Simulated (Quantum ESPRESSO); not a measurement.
# Short convergence ladders for LiCl (Fm-3m, 2 atoms in the cell)

```xyz
2
Lattice="-2.5777 0.0000 2.5777 0.0000 2.5777 2.5777 -2.5777 2.5777 0.0000" Properties=species:S:1:pos:R:3 pbc="T T T"
Li     0.0000     0.0000     0.0000
Cl    -2.5777     2.5777     2.5777
```

Base method: PBEsol, PseudoDojo standard norm-conserving (PBESOL) pseudopotentials (plane waves; Quantum ESPRESSO 7.5).

Base settings: ecutwfc = 75 Ry; occupations = smearing; smearing = fd; degauss = 0.0036749 Ry; potentials = {Li: Li.upf, Cl: Cl.upf}; K_POINTS = automatic 8 8 8 0 0 0; conv_thr = 1e-08 Ry.

The count of work is k-points × plane waves × bands × iterations; it is no time. Core times come from one kind of shared machine, to one figure; runs under 30 s give none.

**The force threshold of a relaxation**

On LiCl (I4mm, 2 atoms in the cell): one atom moved by 0.15 angstrom.

In this ladder: calculation = relax; tprnfor = default; tstress = default.

The mesh stays at the base's, so the ladder's end is converged at best in this setting alone.

Only quantities that move along the ladder and can be compared are tabulated.

```tsv
forc_conv_thr	free energy less the last step's (meV/atom)	largest force left (eV/Å)	relaxation steps
0.0078 Ry/bohr	3.83	0.1125	0
0.0019 Ry/bohr	0.00	0.0020	8
0.00078 Ry/bohr	0.00	0.0020	8
0.00019 Ry/bohr	0.00	0.0020	8
3.9e-05 Ry/bohr	0.00	0.0001	9
```

Coarsest forc_conv_thr that holds the free energy within 0.1 meV/atom of the last step, with all finer ones: 0.0019 Ry/bohr; the step before is off by 3.8 meV/atom.

Coarsest forc_conv_thr that holds the largest force left within 0.02 eV/Å of the last step, with all finer ones: 0.0019 Ry/bohr; the step before is off by 0.11 eV/Å.

**The size of a vacancy's supercell**

On LiCl (Fm-3m, 4 atoms in the cell), and larger cells.

Steps: 2 x 1 x 1 supercell, one Li atom taken out, nothing relaxed; 2 x 2 x 1 supercell, one Li atom taken out, nothing relaxed; and so on, with the mesh thinned in proportion. The cells are neutral and run without spin polarisation, though taking out one Li atom leaves an odd number of electrons; a spin-polarised state was not tried.

Only quantities that move along the ladder and can be compared are tabulated.

| atoms | energy of the cell with the vacancy less the whole one (holds the removed atom on the program's zero: only its change counts) (eV) | count of work / last | core time / last (rough) |
|---|---|---|---|
| 4 | 199.575 | 0.28 | 0.3 |
| 8 | 199.540 | 1.0 | 1 |
| 16 | 199.528 | 1.0 | 1 |

Smallest size that holds the energy of the cell with the vacancy less the whole one (holds the removed atom on the program's zero: only its change counts) within 0.02 eV: not settled: the last two steps still differ by 0.012 eV, over half the tolerance, so the ladder does not show it.

On the base run: the starting cell has typed, rounded lattice constants, without a prior relaxation at this level. Its lattice was rescaled by up to half a per cent.
